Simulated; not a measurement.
Migration barriers: Al vacancy in TiAl3 (I4/mmm), neutral cell

Defect: Al vacancy in TiAl3 (I4/mmm), neutral cell. Calculation: PBE, PAW (plane waves to 420 eV).

72-site cell at the relaxed PBE lattice, a 2×2×2 k-point mesh shifted by half a step, smearing 0.10 eV, spin-restricted, no finite-size correction. No zero-point or tunnelling terms. Forms of the defect that were not tried may lie lower.

Barriers: single points on a 3×3×4 k-point mesh shifted by half a step at the bands' geometries.

| Route | Start site over the lowest site run (eV) | Hop (Å) | Forward barrier (eV) | Backward barrier (eV) | Neighbours at the start | Neighbours at the saddle | Saddle order | Forward, on the band's own sampling (eV) |
|---|---|---|---|---|---|---|---|---|
| a nearby Al atom hops onto the vacant site | 0.24 | 2.59 | 0.51 | 0.51 | 2 Al at 2.71, Al at 2.76, 2 Al at 2.82, 2 Al at 2.92; 2 Ti at 2.87, 2 Ti at 2.91 Å | 2 Al at 2.65, 4 Al at 2.95; 2 Ti at 2.64 Å | not checked, on a symmetry element | 0.54 |
| a nearby Al atom hops onto the vacant site | 0.00 | 2.81 | 1.13 | 0.89 | 2 Al at 2.71, 2 Al at 2.73, Al at 2.86, 2 Al at 2.90; 2 Ti at 2.88, Ti at 2.90, Ti at 2.91 Å | 2 Al at 2.49, Al at 2.86, Al at 3.17; 2 Ti at 2.63, Ti at 3.22 Å | not checked, on a symmetry element | 1.15 |

Paths come from climbing-image nudged elastic band runs. Of the routes that converged and passed our checks, the lowest saddle point lies 0.75 eV above the lowest of the sites run (a nearby Al atom hops onto the vacant site); other sites, such as split forms, and other routes may lie lower. A band can be held on a symmetry element, so unchecked saddle points there may be too high.

The whole set of runs took roughly 4 core-hours.
